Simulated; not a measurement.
Substrate model: C(111) 1x1 surface, 12 top atoms, 3 bilayers, bottom bilayer H-capped and fixed, every top atom capped by H; cell 7.5 x 8.7 Å; about 5 Å thick over the host's atoms, 36 atoms held. Computed with PBE-D3(BJ) (plane waves to 420 eV, PAW). k mesh 2 x 1 x 1. The slab states were run without spin polarisation. A thicker slab, a larger cell or a denser mesh can move such energies by a tenth of an eV or more. No zero-point or entropy terms are included. Each state was relaxed from one prepared geometry.

One TMA a cell is brought to C(111):H. Relaxed result near the molecule:

```
atom     x (Å)  y (Å)   z (Å)
------  ------  -----  ------
H(14)    0.000  8.709   7.820
H(15)    1.257  2.174   7.819
H(30)   -0.003  4.353   7.813
H(31)    1.255  6.530   7.817
H(46)    2.516  8.711   7.818
H(47)    3.774  2.173   7.818
H(62)    2.515  4.350   7.819
H(63)    3.775  6.530   7.817
H(78)    5.029  8.710   7.819
H(79)   -1.258  2.177   7.820
H(94)    5.032  4.353   7.816
H(95)   -1.258  6.529   7.819
Al(a0)   2.402  5.124  10.372
C(a1)    3.962  3.934  10.529
H(a2)    3.832  2.976  10.006
H(a3)    4.898  4.389  10.176
H(a4)    4.118  3.686  11.594
C(a5)    2.636  7.075  10.480
H(a6)    3.591  7.430  10.066
H(a7)    1.826  7.636   9.992
H(a8)    2.625  7.373  11.543
C(a9)    0.581  4.384  10.492
H(a10)  -0.180  5.062  10.076
H(a11)   0.467  3.404  10.006
H(a12)   0.322  4.236  11.555
```

Problem. What is the adsorption energy against the free TMA and the slab before, and how much of it is dispersion?

Solution. -0.47 eV (negative: bound); the D3 term gives -0.53 eV of it. Its closest contacts to the rest of the cell: H(a2)...H(47) 2.33 Å, H(a3)...H(94) 2.36 Å, H(a10)...H(30) 2.38 Å.

Here TMA is trimethylaluminium monomer, Al(CH3)3.
